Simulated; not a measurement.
Electronic density of states of amorphous Si30N44Ge3, density 3.15 g/cm³, on a 2×2×2 Γ-centred mesh with a Gaussian width of 0.1 eV; energies count from the Fermi level, whose place inside the gap is arbitrary. Cell and mesh are small, so fine structure isn't converged. Level of theory: PBE, scalar-relativistic without spin-orbit coupling (plane waves to 420 eV, PAW). Sampling: a 2×2×2 Γ-centred mesh; Fermi-Dirac width 0.02 eV; no spin polarisation. At PBE the levels at the filled edge of the gap are localised (band-tail or defect states), and the nearest spread-out levels lie 1.2 eV apart at the zone centre.

The cell was made by melting and quenching with the CHGNet potential and then relaxed with DFT. N atoms were pushed apart under 1.9 Å during the dynamics, to hinder bonds among them. The hot cell started wider than the set density and was brought back towards it in steps. It is the lowest in DFT energy of 2 quenches. It is a model cell: composition and starting density were chosen by hand, and all elements were melted together. No dispersion term was used. Its density started from a set value of 3.15 and ended at 3.15 g/cm³. Cooling (nominally 380 K/ps over its main leg) ran many orders faster than in experiment, which tends to leave more defects and strain. Values belong to this one cell and scatter from quench to quench. The volume was held where the preparation left it, at a PBE pressure of -0.3 GPa (tension). Stress components on the final sampling reach 3.3 GPa.

(E - EF (eV), states/(eV atom)): (-12.00, 0.00); (-11.90, 0.00); (-11.80, 0.00); (-11.70, 0.00); (-11.60, 0.00); (-11.50, 0.00); (-11.40, 0.00); (-11.30, 0.00); (-11.20, 0.00); (-11.10, 0.00); (-11.00, 0.00); (-10.90, 0.00); (-10.80, 0.00); (-10.70, 0.00); (-10.60, 0.00); (-10.50, 0.00); (-10.40, 0.03); (-10.30, 0.11); (-10.20, 0.18); (-10.10, 0.21); (-10.00, 0.14); (-9.90, 0.17); (-9.80, 0.25); (-9.70, 0.25); (-9.60, 0.22); (-9.50, 0.23); (-9.40, 0.30); (-9.30, 0.30); (-9.20, 0.24); (-9.10, 0.21); (-9.00, 0.22); (-8.90, 0.23); (-8.80, 0.21); (-8.70, 0.21); (-8.60, 0.25); (-8.50, 0.24); (-8.40, 0.21); (-8.30, 0.21); (-8.20, 0.25); (-8.10, 0.25); (-8.00, 0.22); (-7.90, 0.21); (-7.80, 0.20); (-7.70, 0.26); (-7.60, 0.28); (-7.50, 0.23); (-7.40, 0.27); (-7.30, 0.28); (-7.20, 0.31); (-7.10, 0.36); (-7.00, 0.34); (-6.90, 0.31); (-6.80, 0.34); (-6.70, 0.31); (-6.60, 0.34); (-6.50, 0.41); (-6.40, 0.37); (-6.30, 0.35); (-6.20, 0.35); (-6.10, 0.38); (-6.00, 0.41); (-5.90, 0.37); (-5.80, 0.39); (-5.70, 0.48); (-5.60, 0.46); (-5.50, 0.42); (-5.40, 0.38); (-5.30, 0.45); (-5.20, 0.49); (-5.10, 0.48); (-5.00, 0.45); (-4.90, 0.37); (-4.80, 0.38); (-4.70, 0.45); (-4.60, 0.49); (-4.50, 0.49); (-4.40, 0.50); (-4.30, 0.47); (-4.20, 0.45); (-4.10, 0.46); (-4.00, 0.44); (-3.90, 0.43); (-3.80, 0.42); (-3.70, 0.44); (-3.60, 0.43); (-3.50, 0.42); (-3.40, 0.41); (-3.30, 0.39); (-3.20, 0.39); (-3.10, 0.36); (-3.00, 0.39); (-2.90, 0.42); (-2.80, 0.48); (-2.70, 0.52); (-2.60, 0.47); (-2.50, 0.44); (-2.40, 0.43); (-2.30, 0.46); (-2.20, 0.50); (-2.10, 0.45); (-2.00, 0.48); (-1.90, 0.48); (-1.80, 0.47); (-1.70, 0.44); (-1.60, 0.38); (-1.50, 0.34); (-1.40, 0.31); (-1.30, 0.31); (-1.20, 0.27); (-1.10, 0.22); (-1.00, 0.25); (-0.90, 0.29); (-0.80, 0.31); (-0.70, 0.29); (-0.60, 0.23); (-0.50, 0.22); (-0.40, 0.17); (-0.30, 0.05); (-0.20, 0.00); (-0.10, 0.00); (0.00, 0.00); (0.10, 0.00); (0.20, 0.00); (0.30, 0.03); (0.40, 0.12); (0.50, 0.09); (0.60, 0.01); (0.70, 0.00); (0.80, 0.00); (0.90, 0.00); (1.00, 0.00); (1.10, 0.05); (1.20, 0.13); (1.30, 0.07); (1.40, 0.02); (1.50, 0.08); (1.60, 0.12); (1.70, 0.05); (1.80, 0.00); (1.90, 0.00); (2.00, 0.00); (2.10, 0.00); (2.20, 0.00); (2.30, 0.00); (2.40, 0.03); (2.50, 0.09); (2.60, 0.13); (2.70, 0.12); (2.80, 0.11); (2.90, 0.14); (3.00, 0.18); (3.10, 0.17); (3.20, 0.20); (3.30, 0.18); (3.40, 0.18); (3.50, 0.16); (3.60, 0.17); (3.70, 0.24); (3.80, 0.29); (3.90, 0.29); (4.00, 0.26); (4.10, 0.27); (4.20, 0.31); (4.30, 0.31); (4.40, 0.33); (4.50, 0.33); (4.60, 0.29); (4.70, 0.31); (4.80, 0.35); (4.90, 0.34); (5.00, 0.34); (5.10, 0.36)

The level gap on this mesh is 0.77 eV; the broadening fills part of it in the curve.
